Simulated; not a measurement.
**Carrier properties of Si (I4_1/amd)**

Data:

```
CELL_PARAMETERS angstrom
      0.00000     2.68889     2.73907
      2.68889     0.00000     2.73907
      2.68889     2.68889     0.00000
ATOMIC_POSITIONS crystal
  Si 0.00000 0.00000 0.00000
  Si 0.25000 0.25000 0.25000
```

Method: PBE with spin-orbit coupling, rigid bands (plane waves, PAW). Condition of this run: biaxial stress in (001) of 1.8 GPa (compression positive) (the target of the relaxation). How the cell was made: cell and atoms relaxed with PBEsol, then loaded as said.

```yaml
band_gap: 0.44 eV
electron conductivity mass (300 K, dilute): 0.35 (x), 0.35 (y), 0.21 (z) mₑ
hole conductivity mass (300 K, dilute): 0.31 (x), 0.31 (y), 0.34 (z) mₑ
effective density of states N_c (300 K): 2.1e19 cm⁻³
effective density of states N_v (300 K): 1.1e19 cm⁻³
density_of_states_mass_electrons: 0.88 mₑ
density_of_states_mass_holes: 0.57 mₑ
Seebeck coefficient, n-type 1e19 cm⁻³, 300 K: -277 μV/K
Seebeck coefficient, p-type 1e19 cm⁻³, 300 K: 272 μV/K
best p-type power factor at 300 K for τ = 10 fs (best axis; densities from 1e16 to 1e21 cm⁻³ tried, whether or not they can be reached): 13.5 μW/(cm·K²) at 3e20 cm⁻³
```

Rigid bands; masses and Seebeck coefficients take one relaxation time τ for all states and one kind of carrier; polarons and phonon drag are left out. Geometry: cell and atoms relaxed with PBEsol.
